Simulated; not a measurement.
CdSiAs₂ (I-42d, No. 122, 8 atoms in the cell; start mp-3078): properties by level of theory

```tsv
level (code)	lattice constant a (Å)	c axis length (Å)	bulk modulus (GPa)	cohesive energy (eV/atom)
PBE	5.973	11.084	59.1	2.94
PBEsol	___	___	67.2	3.34
r²SCAN	5.915	___	___	___
```

Question: Fill in the missing entries.

Answer: 
- PBEsol, lattice constant a (Å): 5.876
- PBEsol, c axis length (Å): 10.960
- r²SCAN, c axis length (Å): 10.943
- r²SCAN, bulk modulus (GPa): 68.3
- r²SCAN, cohesive energy (eV/atom): 3.07

Caveats: the bulk modulus is −V dP/dV from two relaxed cells at ±2 % in volume (PBE, PBEsol, r²SCAN); the relaxation could not lower the start's symmetry, so the cell can be a saddle point above a distorted one (PBE, PBEsol, r²SCAN). The program's density-functional and Hartree–Fock values are scalar-relativistic unless marked +SOC, with PAW data made under PBE.

Free atoms are spin-polarised, in the lowest state found; at levels without +SOC their spin–orbit coupling is left out.

Static lattice: no zero-point or thermal effects.

A start named mp-… is a Materials Project structure, which need not be a measured phase.
